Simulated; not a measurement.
System: P3N5 (C2/c, No. 15; cell taken from a computed entry). Method: PBE (plane waves, PAW).

Settings: plane-wave cutoff 500 eV, scalar-relativistic PAW data made under PBE.

Computed at the level's own relaxed cell.

Estimate the equilibrium volume per atom that the calculation returns.


- equilibrium volume per atom: 12.64 Å³/atom

Note: the relaxation could not lower the start's symmetry, so the cell can be a saddle point above a distorted one.

Computing time: about 12 core-minutes (a rough figure).

The program is a first-principles code.
